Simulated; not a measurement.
YN: isotropic strain +0.50 %

Start from YN in the rock salt structure (space group Fm-3m, No. 225; a = 4.906 Å).

One thing is altered: the cell is scaled by 1.0050 in all directions; the atoms relax in the strained cell.

Computed with PBE, PAW, 420 eV (no spin-orbit coupling). k-mesh 12×12×12 (Γ-centred); smearing 0.05 eV (Fermi–Dirac).

The volume per atom grows by 0.22 Å³ to 14.98 Å³ and the space group remains Fm-3m (No. 225). The shortest interatomic distance increases by 0.012 Å, from 2.453 Å to 2.465 Å and the energy rises by 1.7 meV/atom. The band gap increases by 0.024 eV (0.21 eV → 0.24 eV) and the gap character stays indirect, Γ → X. The smallest direct gap rises by 0.035 eV, from 0.61 eV to 0.64 eV and the width of the top valence band drops by 0.04 eV to 2.18 eV. The electron mass becomes 1.3 mₑ along k, 0.12 mₑ across (at X) (base: 1.3 mₑ along k, 0.11 mₑ across (at X)).

Cost of the whole job for the changed cell (relaxation, final SCF and bands): about 5 core-seconds (a rough figure).

Masses are band curvatures over ±0.01 Å⁻¹ around the edge. Along k means along the line from Γ to the band edge. No phonon test of stability was made. The zero or small gap of YN can change with the level of theory.
